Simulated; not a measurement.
## Effort and miss along a sweep of basis.ecutwfc: the (100) slab of Pb (cut from a parent of space group no. 225; 4 atoms in the cell)

```
CELL_PARAMETERS angstrom
      3.46884     0.00000     0.00000
     -3.46884     3.46884     0.00000
      0.00000     0.00000    23.48430
ATOMIC_POSITIONS crystal
  Pb 0.00000 0.00000 0.44689
  Pb 0.00000 0.50000 0.34065
  Pb 0.00000 0.00000 0.65935
  Pb 0.00000 0.50000 0.55311
```

Method of the run: PBE (plane waves, PAW).

Base settings: basis.ecutwfc = 420 eV; kpoints.mp_grid.grid = 11 11 1; hamiltonian.xc = pbe; hamiltonian.pseudopotentials = {kind: paw} (the program's default PAW files); scf.occupations.method = cold; scf.occupations.width = 0.05 eV; efield.axis = 3; efield.dipole_correction = true.

Misses are taken against the tightest run, 840 eV, which need not be fully converged itself. The energy is the free energy per atom.

The count of work is k-points × plane waves × bands × iterations; it is no time, and leaves out set-up, grids and terms that scale otherwise. 

The starting cell comes from a database of computed structures (which also holds hypothetical and non-ambient phases and stackings), without a prior relaxation at this level. The slab is cut from that crystal, and its faces are unrelaxed. Its lattice was rescaled in the plane by a random factor within 2.5 % of one.

The runs (basis.ecutwfc): 170 eV | 210 eV | 250 eV | 295 eV | 335 eV | 380 eV | 420 eV | 485 eV | 545 eV | 630 eV | 735 eV | 840 eV.

Q: Which is the coarsest setting among those run that, with all tighter ones, holds the energy within 2 meV/atom of the reference, and what does it save?

A: 380 eV, off by 1.3 meV/atom; it needs 0.26 of the reference's count of work.

Q: Which is the coarsest setting among those run that, with all tighter ones, holds the energy within 0.5 meV/atom of the reference, and what does it save?

A: 485 eV, off by 0.19 meV/atom; it needs 0.44 of the reference's count of work.

Q: For at most 0.3 times the reference's count of work, which run misses the energy least?

A: 380 eV, with a miss of 1.3 meV/atom at a count of 0.26.

Q: What does the step from 170 eV to 380 eV buy?

A: It takes the miss in the energy from 17000 to 1.3 meV/atom, for 2.2 times the count of work.

| basis.ecutwfc | energy less reference (meV/atom) | largest difference in the force on any atom (eV/Å) | count of work / reference |
|---|---|---|---|
| 170 eV | 16910.70 | 0.827 | 0.12 |
| 210 eV | 3560.38 | 0.026 | 0.16 |
| 250 eV | 637.04 | 0.040 | 0.16 |
| 295 eV | 59.80 | 0.016 | 0.21 |
| 335 eV | 4.69 | 0.001 | 0.22 |
| 380 eV | 1.34 | 0.000 | 0.26 |
| 420 eV | 0.78 | 0.000 | 0.35 |
| 485 eV | 0.19 | 0.000 | 0.44 |
| 545 eV | 0.13 | 0.000 | 0.52 |
| 630 eV | 0.05 | 0.000 | 0.65 |
| 735 eV | 0.02 | 0.000 | 0.82 |
| 840 eV | 0.00 | 0.000 | 1.0 |

Keys are those of the program.
